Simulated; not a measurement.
# PBE against PBEsol: SrF2

Take SrF₂ in the fluorite structure (space group Fm-3m, No. 225; a = 5.8573 Å) as the base.

(Cell as relaxed with PBE.)

Levels (PAW): PBE (420 eV, scalar-relativistic without spin-orbit coupling); PBEsol (420 eV, no spin-orbit coupling).

Each level relaxes its own structure.

```tsv
quantity	PBE	PBEsol
volume per atom	16.75 Å³	15.91 Å³
lattice parameter a	585.7 pm	575.8 pm
band gap	6.78 eV	6.90 eV
gap character	indirect, X → Γ	indirect, X → Γ
electron mass	0.52 mₑ	0.51 mₑ
```

PBE's volume per atom lies 0.84 Å³ above PBEsol's (5.3 %); PBE's lattice parameter a lies 9.9 pm above PBEsol's (1.7 %); PBE's band gap lies 0.12 eV below PBEsol's; the two agree on the gap character. Neither level is exact; PBEsol is the comparison here, not a measurement.

Masses are band curvatures over ±0.01 Å⁻¹ around the edge. Whether these cells are dynamically stable was not tested.
